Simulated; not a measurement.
## C, thickness series

Consider C in the diamond structure (space group Fd-3m, No. 227; a = 3.560 Å). Axes: x, y, z lie along the cube axes.

Free-standing slabs (2 atom(s) a layer) normal to [110] with 15 Å of vacuum; in-plane cell held at bulk.

Level of theory: r2SCAN (PAW, without spin polarisation or spin-orbit coupling).

Notes on the quantities. excess energy per area of both faces: slab less bulk energy over the cell's area: twice a surface energy; uncertain by up to 0.3 J/m²; layer's space group: with vacuum.

```tsv
case	excess energy per area of both faces	band gap	layer's space group	thickness between the outermost nuclei
base	–	4.36 eV	–	–
2 layers	5.6 J/m²	zero	Pmna (No. 53)	0.58 Å
3 layers	11.1 J/m²	zero	Pmma (No. 51)	2.26 Å
4 layers	10.7 J/m²	zero	Pmna (No. 53)	3.42 Å
5 layers	11.3 J/m²	zero	Pmma (No. 51)	4.71 Å
6 layers	11.2 J/m²	zero	Pmna (No. 53)	5.95 Å
7 layers	11.3 J/m²	zero	Pmma (No. 51)	7.21 Å
```

The excess energy carries the mismatch between the slab's and the bulk's meshes. The atoms were relaxed, and the 2-layer slab flattened into a single buckled, graphene-like sheet with threefold-bonded atoms, so its excess energy isn't that of two diamond surfaces. No phonon test of stability was made. A zero or small gap of C can be the functional's error rather than a property of the material.
